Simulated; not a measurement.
A structure of fluorite-type CoSi2 (1 1 1) on cubic ZrO2 (1 1 1) (film strained to the substrate, started from cuts of the bulks and a machine-learned relaxation; slabs O8Zr5 and Co3Si6, which can lie off the formulas; of A or B type as the cell shows) off equilibrium:

```xyz
22
Lattice="3.6176 0.0000 0.0242 1.8088 3.1329 -0.1486 0.3077 -0.4155 24.2497" Properties=species:S:1:pos:R:3 pbc="T T T"
O      4.2183     1.2556     3.2749
O      2.4162     2.1852     1.6888
O      2.3777     2.4708     6.1981
O      2.3940     0.2989     4.8266
O      2.3564     0.5248     9.2772
O      4.1746     1.5022     7.7586
O      4.1512     1.7039    12.2551
O      2.3482     2.6864    10.6768
Zr     4.2802     1.1008     1.0404
Zr     2.3977     2.3546     3.9696
Zr     2.3694     0.4550     7.0676
Zr     4.1604     1.6081    10.0097
Zr     2.3405     2.7846    12.9039
Co     4.1448     1.7751    15.7679
Co     0.5195    -0.1884    19.0874
Co     2.2562     1.1189    22.2723
Si     2.3374     0.6949    14.9205
Si     0.5222    -0.2742    16.6625
Si     4.1370     1.8699    18.1262
Si     2.3051     0.9331    19.9349
Si     0.4591     0.0225    21.5189
Si     4.0548     2.2435    23.1502
```

Level of theory: PBE (plane waves to 420 eV, PAW). No spin–orbit coupling; the runs are not spin-polarised. Its k-point mesh 10×10×1, Fermi–Dirac width 0.05 eV.

### Question
What forces act on the atoms (eV/Å, in the order given), and what is the pressure?

### Answer
```csv
atom,Fx,Fy,Fz
O1,-0.041,-0.032,-0.034
O2,-0.478,-0.293,-0.003
O3,0.010,-0.009,-0.068
O4,0.011,-0.012,-0.148
O5,0.008,0.030,0.221
O6,0.013,0.019,0.126
O7,0.011,-0.110,-0.391
O8,0.005,-0.004,0.001
Zr9,0.058,-0.100,-0.026
Zr10,-0.011,-0.043,0.254
Zr11,0.016,-0.147,-0.154
Zr12,0.006,-0.022,-0.182
Zr13,-0.005,-0.082,0.541
Co14,-0.023,-0.029,-1.153
Co15,-0.143,0.357,0.039
Co16,-0.086,0.078,1.122
Si17,0.014,0.192,0.499
Si18,-0.005,0.026,0.864
Si19,0.002,-0.025,-0.344
Si20,0.066,-0.045,0.238
Si21,-0.077,-0.091,-0.854
Si22,0.651,0.342,-0.548
```

Pressure: 0.60 GPa.
